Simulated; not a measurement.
A computed series for BeCo: response to strain

Base system: BeCo in the CsCl type structure (space group Pm-3m, No. 221; ferromagnetic; relaxed with 0.1 eV smearing).

```
BeCo
1.0
    2.56658     0.00000     0.00000
    0.00000     2.56658     0.00000
    0.00000     0.00000     2.56658
Be Co
1 1
Direct
  0.00000   0.00000   0.00000
  0.50000   0.50000   0.50000
```

Cartesian axes are those of the cell as printed.

Strains are applied to the cell and any free atomic positions relax; under biaxial strain the out-of-plane vector relaxes too; under stress the whole cell relaxes.

The values are results of DFT with PBEsol, PAW potentials and a 420 eV plane-wave cutoff, no SOC, not measurements.

Notes on the quantities. energy relative to the base: free energy F; pressure: mean of the normal stresses, compression positive.

```csv
change,energy relative to the base,magnetic state,pressure,shortest interatomic distance
base,0 meV/atom,ferromagnetic,0.0 GPa,2.223 Å
"biaxial strain −0.88 %, plane normal [001], relaxed out of plane",+1.5 meV/atom,weakly magnetic (sensitive to the mesh),2.1 GPa,2.216 Å
isotropic strain +0.67 %,___,ferromagnetic,___,2.238 Å
isotropic strain +2.17 %,+22 meV/atom,ferromagnetic,-11.9 GPa,2.271 Å
"uniaxial stress, 1 GPa tension along x",+0.1 meV/atom,ferromagnetic,–,2.224 Å
```

**Question.** Some entries are withheld; estimate them.

**Answer.** 
- isotropic strain +0.67 %, energy relative to the base: +2.2 meV/atom
- isotropic strain +0.67 %, pressure: -4.1 GPa

The magnetic state is the one reached from the starting moments; the real material's order can differ, and small cells can't hold many antiferromagnetic ones. Beyond what the load breaks, stability against distortions was not tested.
